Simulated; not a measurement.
## TlBr under a change: x(Sb) = 0.5, 8 atoms, R-3m

Consider TlBr in the CsCl type structure (space group Pm-3m, No. 221; a = 3.915 Å).

The other end (x = 1) is SbBr in the CsCl type structure (space group Pm-3m, No. 221; a hypothetical phase, not in the database extracts checked): 25.30 Å³/atom, gap zero; this end may not be an ambient phase.

It is then changed as follows: a fraction x = 0.5 of the Tl sites is given to Sb, ordered in a cell of 8 atoms (starting symmetry R-3m) and fully relaxed.

The values are results of Kohn–Sham DFT with the PBEsol functional, run with PAW and 420 eV plane waves, scalar-relativistic without spin-orbit coupling, earlier PAW set, not measurements. k-mesh 10×10×10 (Γ-centred); smearing 0.05 eV (Fermi–Dirac), for the changed cell.

```csv
quantity,base,changed,shift
volume per atom,29.99 Å³,30.89 Å³,+0.90 Å³
density,7.87 g/cm³,6.53 g/cm³,-1.34 g/cm³
band gap,1.59 eV,zero,–
mixing energy (to 0.01 eV only: unlike meshes or grids) (against an end that may be hypothetical),–,-0.10 eV/atom,–
deviation of the volume from the linear (Vegard-type) interpolation,–,+11.7 %,–
```

Final structure:

```
CELL_PARAMETERS angstrom
      2.76743     1.59778     9.31404
     -2.76743     1.59778     9.31404
      0.00000    -3.19555     9.31404
ATOMIC_POSITIONS crystal
  Tl 0.87818 0.87818 0.87818
  Tl 0.12182 0.12182 0.12182
  Sb 0.34068 0.34068 0.34068
  Sb 0.65932 0.65932 0.65932
  Br 0.24619 0.24619 0.24619
  Br 0.50000 0.50000 0.50000
  Br 0.75381 0.75381 0.75381
  Br 0.00000 0.00000 0.00000
```

These are small ordered cells, not random alloys; other orderings at the same x differ. Spin-orbit coupling, missing from the scalar runs, can matter with Tl. Whether these cells are dynamically stable was not tested. The final runs are not spin-polarised.
